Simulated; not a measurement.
Cell of (GaAs)4/(MgS)4 wurtzite (10-10) superlattice on GaAs (GaAs and MgS held in this type, which need not be the stable form), with its geometry taken from a PBE run:

```yaml
crystal:
  lattice:
    - [4.05029, 0.00000, 0.00000]
    - [0.00000, 6.67414, 0.00000]
    - [0.00000, 0.00000, 27.97157]
  atoms:
    - { symbol: Ga, position: [0.00000, 0.99531, 0.00281] }
    - { symbol: As, position: [0.00000, 0.36383, 0.00125] }
    - { symbol: Ga, position: [0.50000, 0.47569, 0.04430] }
    - { symbol: As, position: [0.50000, 0.85286, 0.04131] }
    - { symbol: Ga, position: [0.50000, 0.98265, 0.12518] }
    - { symbol: As, position: [0.50000, 0.35628, 0.12805] }
    - { symbol: Ga, position: [0.00000, 0.48199, 0.16947] }
    - { symbol: As, position: [0.00000, 0.85601, 0.16690] }
    - { symbol: Ga, position: [0.00000, 0.98199, 0.25051] }
    - { symbol: As, position: [0.00000, 0.35601, 0.25308] }
    - { symbol: Ga, position: [0.50000, 0.48265, 0.29480] }
    - { symbol: As, position: [0.50000, 0.85628, 0.29193] }
    - { symbol: Ga, position: [0.50000, 0.97569, 0.37568] }
    - { symbol: As, position: [0.50000, 0.35286, 0.37867] }
    - { symbol: Ga, position: [0.00000, 0.49531, 0.41717] }
    - { symbol: As, position: [0.00000, 0.86383, 0.41873] }
    - { symbol: Mg, position: [0.00000, 0.01428, 0.50487] }
    - { symbol: S, position: [0.00000, 0.39037, 0.50062] }
    - { symbol: Mg, position: [0.50000, 0.52079, 0.54208] }
    - { symbol: S, position: [0.50000, 0.89265, 0.54647] }
    - { symbol: Mg, position: [0.50000, 0.01916, 0.62888] }
    - { symbol: S, position: [0.50000, 0.39374, 0.62547] }
    - { symbol: Mg, position: [0.00000, 0.51902, 0.66706] }
    - { symbol: S, position: [0.00000, 0.89335, 0.66990] }
    - { symbol: Mg, position: [0.00000, 0.01902, 0.75292] }
    - { symbol: S, position: [0.00000, 0.39335, 0.75008] }
    - { symbol: Mg, position: [0.50000, 0.51916, 0.79110] }
    - { symbol: S, position: [0.50000, 0.89374, 0.79451] }
    - { symbol: Mg, position: [0.50000, 0.02079, 0.87790] }
    - { symbol: S, position: [0.50000, 0.39265, 0.87351] }
    - { symbol: Mg, position: [0.00000, 0.51428, 0.91511] }
    - { symbol: S, position: [0.00000, 0.89037, 0.91936] }
```

All values below come from r2SCAN (plane waves to 500 eV, PAW). No spin–orbit coupling. Its k-point mesh 8×5×1, Fermi–Dirac width 0.01 eV.

Q: Give the plane-averaged electrostatic potential energy of an electron along the normal (the smooth PAW potential), about its mean over the cell.

A: 
```
z (Å) | V (eV)
    0.000 | ############## -0.12
    0.259 | ########## -1.28
    0.518 | #### -2.80
    0.647 | #### -2.95
    0.906 | ######## -1.64
    1.165 | ############# -0.34
    1.424 | ############### 0.11
    1.683 | ################# 0.74
    1.813 | ################### 1.44
    2.072 | ########################## 3.39
    2.331 | ############################## 4.38
    2.590 | ############################ 3.86
    2.849 | ##################### 1.98
    2.978 | ################## 1.12
    3.237 | ############### 0.24
    3.496 | ############## -0.13
    3.755 | ########## -1.06
    4.014 | ##### -2.54
    4.273 | ###### -2.37
    4.403 | ######## -1.61
    4.662 | ############# -0.33
    4.921 | ############### 0.13
    5.180 | ################# 0.71
    5.439 | ###################### 2.31
    5.568 | ########################## 3.31
    5.827 | ############################## 4.36
    6.086 | ############################ 3.88
    6.345 | ##################### 2.02
    6.604 | ################ 0.58
    6.734 | ############### 0.26
    6.993 | ############## -0.11
    7.252 | ########## -1.04
    7.511 | ##### -2.53
    7.770 | ###### -2.39
    7.899 | ######## -1.63
    8.158 | ############# -0.34
    8.417 | ############### 0.11
    8.676 | ################# 0.68
    8.935 | ###################### 2.27
    9.065 | ########################## 3.27
    9.324 | ############################## 4.37
    9.583 | ############################ 3.94
    9.842 | ###################### 2.11
   10.101 | ################ 0.60
   10.230 | ############### 0.26
   10.489 | ############## -0.13
   10.748 | ########## -1.05
   11.007 | ##### -2.67
   11.266 | ##### -2.66
   11.525 | ########## -1.05
   11.655 | ############# -0.42
   11.914 | ############### 0.22
   12.173 | ################# 0.83
   12.432 | ####################### 2.33
   12.691 | ############################# 4.04
   12.820 | ############################## 4.40
   13.079 | ############################# 4.14
   13.338 | ####################### 2.54
   13.597 | ############## -0.06
   13.856 | ##### -2.49
   13.986 | ## -3.33
   14.245 |  -3.87
   14.504 | ### -3.20
   14.763 | ### -3.18
   15.022 |  -3.92
   15.151 |  -3.93
   15.410 | #### -2.74
   15.669 | ############# -0.39
   15.928 | ###################### 2.20
   16.187 | ############################ 3.87
   16.317 | ############################# 4.19
   16.576 | ############################ 3.92
   16.835 | ####################### 2.32
   17.094 | ############# -0.31
   17.353 | ##### -2.69
   17.612 |  -3.85
   17.741 |  -3.85
   18.000 | ### -3.19
   18.259 | ### -3.22
   18.518 |  -3.88
   18.777 | ## -3.43
   18.907 | ##### -2.62
   19.166 | ############## -0.17
   19.425 | ####################### 2.45
   19.684 | ############################ 3.95
   19.943 | ############################# 4.15
   20.072 | ############################ 3.82
   20.331 | ###################### 2.13
   20.590 | ############ -0.56
   20.849 | #### -2.89
   21.108 |  -3.90
   21.238 | # -3.83
   21.497 | ### -3.14
   21.756 | ## -3.28
   22.015 |  -3.89
   22.274 | ## -3.28
   22.403 | ###### -2.41
   22.662 | ############## 0.08
   22.921 | ######################## 2.63
   23.180 | ############################# 4.03
   23.439 | ############################# 4.13
   23.569 | ############################ 3.72
   23.828 | ##################### 1.86
   24.087 | ########### -0.77
   24.346 | ### -3.00
   24.605 |  -3.97
   24.864 | ## -3.47
   24.993 | ### -3.10
   25.252 | ## -3.31
   25.511 |  -3.89
   25.770 | ### -3.12
   26.029 | ########### -1.01
   26.159 | ############### 0.32
   26.418 | ######################## 2.85
   26.677 | ############################# 4.25
   26.936 | ############################## 4.34
   27.195 | ######################### 3.03
   27.324 | ###################### 2.06
   27.583 | ################# 0.71
   27.842 | ############### 0.16
```
